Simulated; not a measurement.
```xyz
36
Lattice="4.0750 0.0000 0.0000 -2.0375 3.5290 0.0000 0.0000 0.0000 63.5396" Properties=species:S:1:pos:R:3 pbc="T T T"
Cd     0.0000     0.0000     0.0377
S      0.0000     0.0000     2.5862
Cd     0.0000     2.3527     3.5424
S      0.0000     2.3527     6.0888
Cd     2.0375     1.1763     7.0444
S      2.0375     1.1763     9.5906
Cd     0.0000     0.0000    10.5461
S      0.0000     0.0000    13.0921
Cd     0.0000     2.3527    14.0477
S      0.0000     2.3527    16.5936
Cd     2.0375     1.1763    17.5492
S      2.0375     1.1763    20.0951
Cd     0.0000     0.0000    21.0505
S      0.0000     0.0000    23.5965
Cd     0.0000     2.3527    24.5517
S      0.0000     2.3527    27.0979
Cd     2.0375     1.1763    28.0528
S      2.0375     1.1763    30.5995
Cd     0.0000     0.0000    31.5541
S      0.0000     0.0000    34.1018
Cd     0.0000     2.3527    35.0553
S      0.0000     2.3527    37.6043
Hg     2.0375     1.1763    38.6218
S      2.0375     1.1763    41.1732
Hg     0.0000     0.0000    42.1944
S      0.0000     0.0000    44.7462
Hg     0.0000     2.3527    45.7705
S      0.0000     2.3527    48.3212
Hg     2.0375     1.1763    49.3461
S      2.0375     1.1763    51.8967
Hg     0.0000     0.0000    52.9209
S      0.0000     0.0000    55.4723
Hg     0.0000     2.3527    56.4944
S      0.0000     2.3527    59.0474
Hg     2.0375     1.1763    60.0685
S      2.0375     1.1763    62.6256
```

All values below come from PBE (plane waves to 420 eV, PAW). No spin–orbit coupling; with elements this heavy it can move edges by tenths of an eV. Its k-point mesh 9×9×1, Fermi–Dirac width 0.01 eV.

### Question
This cell holds two materials in layers. Name them, and give its gap.

### Answer
A (111) superlattice of 11 double layers of CdS and 7 of HgS (both in the zinc blende type), in-plane lattice that of Ge; the cell holds Cd11S18Hg7 (CdS and HgS held in this type, which need not be the stable form).
strain of bulk CdS held on this lattice, in plane and along the normal: -2.76 %, then +2.34 %
strain of bulk HgS held on this lattice, in plane and along the normal: -3.82 %, then +3.37 %
PBE gap of the superlattice over the mesh and listed points off it: under 0.05 eV, a closing that PBE's small gaps can cause
slope of the mean potential energy in CdS: +0.7 MV/cm × e
slope of the mean potential energy in HgS: -1.0 MV/cm × e
